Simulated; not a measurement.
Surface energy of faces of hcp Y in PBE and in RPBE, in the program (plane waves, PAW). Symmetric slabs relaxed with PBE from ideal cuts in 1x1 cells (the lowest computed cut and spin start of each face; real faces may reconstruct in larger cells); RPBE values are single points on them, with the bulk at the same level. No spin-orbit coupling, no U.

```json
[
 {"face": "(10-10)", "PBE (J/m²)": "0.97", "RPBE (J/m²)": "0.90"},
 {"face": "(10-11)", "PBE (J/m²)": "0.99", "RPBE (J/m²)": "0.91"},
 {"face": "(10-12)", "PBE (J/m²)": "1.07", "RPBE (J/m²)": "0.99"},
 {"face": "(11-20)", "PBE (J/m²)": "1.02", "RPBE (J/m²)": "0.93"},
 {"face": "(11-21)", "PBE (J/m²)": "1.12", "RPBE (J/m²)": "1.03"},
 {"face": "(11-22)", "PBE (J/m²)": "1.08", "RPBE (J/m²)": "?"},
 {"face": "(20-21)", "PBE (J/m²)": "0.99", "RPBE (J/m²)": "0.92"},
 {"face": "(21-30)", "PBE (J/m²)": "1.03", "RPBE (J/m²)": "0.94"},
 {"face": "(21-31)", "PBE (J/m²)": "1.07", "RPBE (J/m²)": "0.98"}
]
```

Problem. Fit a straight line y = a·x + b by least squares to the 8 complete rows (x: PBE (J/m²); y: RPBE (J/m²)).

Solution. the means are x̄ = 1.0325 and ȳ = 0.9500; Σ(x − x̄)² = 0.018150 and Σ(x − x̄)(y − ȳ) = 0.016000, so a = 0.882 and b = ȳ − a·x̄ = 0.040. The largest residual is 0.009.

Problem. What does the line predict for the withheld row, (11-22), and what did the calculation give?

Solution. the line gives 0.99; the calculation gave 1.01, a miss of 0.02, about twice the largest residual of the fitted rows.

The program is an electronic-structure code.
